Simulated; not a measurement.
## MgO in the rock salt structure (space group Fm-3m, No. 225)

```
CELL_PARAMETERS angstrom
      0.00000     2.10379     2.10379
      2.10379     0.00000     2.10379
      2.10379     2.10379     0.00000
ATOMIC_POSITIONS crystal
  O  0.00000 0.00000 0.00000
  Mg 0.50000 0.50000 0.50000
```

Calculations: r2SCAN (plane waves to 500 eV, PAW, spin-orbit coupling left out), earlier PAW set. Γ-centred 13×13×13 mesh, Fermi–Dirac width 0.05 eV.

| Property | Value |
|---|---|
| Volume per atom | 9.31 Å³ |
| Density | 3.59 g/cm³ |
| Band gap | 5.68 eV, direct at Γ |
| Electron mass (principal values) | 0.36 mₑ |
| Hole mass (degenerate bands, along [100]) | 0.42, 2.1, 2.1 mₑ |
| Lowest conduction-band minima above the VBM | Γ 5.68 eV |
| Total energy | -1249.161 eV/atom (σ→0; compares only within this code and set-up) |

Effective masses come from finite differences of ±0.01 Å⁻¹. One number stands for values within 4 % of each other. Whether these cells are dynamically stable was not tested.

The program is a quantum-chemistry and plane-wave code.
